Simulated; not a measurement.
A structure of rock-salt HfN (1 1 1) on 4H silicon carbide (0 0 1) (film strained to the substrate, faces as cut) off equilibrium:

```xyz
24
Lattice="3.0941 -0.0001 -0.0147 1.5470 2.6795 -0.0831 -1.4323 -1.7801 31.1882" Properties=species:S:1:pos:R:3 pbc="T T T"
Si     0.0860    -0.6980     1.5386
Si     0.0973    -0.5462     6.5806
Si     1.6346     0.2745     4.0211
Si     3.2022     1.3114     9.0463
C      0.0865    -0.6391     3.4133
C      0.1046    -0.4921     8.4709
C      1.6421     0.3284     5.9122
C      3.1787     1.0668     0.7755
Si     0.1216    -0.4045    11.6410
Si     0.1469    -0.2659    16.7077
Si     1.6806     0.5593    14.1416
Si     3.2554     1.5891    19.1649
C      0.1284    -0.3496    13.5345
C      0.1565    -0.2131    18.6093
C      1.6882     0.6118    16.0419
C      3.2121     1.3649    10.9416
Hf     1.7218     0.7782    22.1627
Hf     1.7337    -0.9328    24.8587
Hf     0.1925     0.0420    27.5526
Hf     1.7479     1.0158    30.2011
N      1.7153    -1.0409    21.0111
N      0.1789    -0.0761    23.5049
N      1.7371     0.8950    26.1864
N     -1.3494    -0.8123    28.9142
```

Level of theory: PBE (plane waves to 420 eV, PAW). No spin–orbit coupling; the runs are not spin-polarised. Its k-point mesh 12×12×1, Fermi–Dirac width 0.05 eV.

Task: What forces act on the atoms (eV/Å, in the order given), and what is the pressure?

Result: 
```tsv
atom	Fx	Fy	Fz
Si1	0.010	-0.034	-0.694
Si2	0.009	-0.012	-0.024
Si3	0.028	-0.038	-0.136
Si4	-0.005	0.011	-0.027
C5	-0.012	0.026	0.187
C6	0.012	-0.014	0.004
C7	-0.006	0.013	0.101
C8	0.004	0.009	0.524
Si9	-0.016	0.022	0.040
Si10	-0.040	0.036	0.118
Si11	-0.037	0.036	0.044
Si12	-0.031	0.034	0.351
C13	0.040	-0.044	-0.046
C14	0.027	-0.025	-0.150
C15	0.045	-0.033	-0.051
C16	0.009	-0.019	0.033
Hf17	-0.020	0.003	-0.534
Hf18	-0.028	0.032	0.261
Hf19	0.018	-0.007	0.079
Hf20	-0.012	0.017	0.245
N21	0.003	-0.012	-0.298
N22	0.023	-0.020	0.000
N23	-0.008	0.006	0.126
N24	-0.013	0.010	-0.151
```

Pressure: 5.17 GPa.
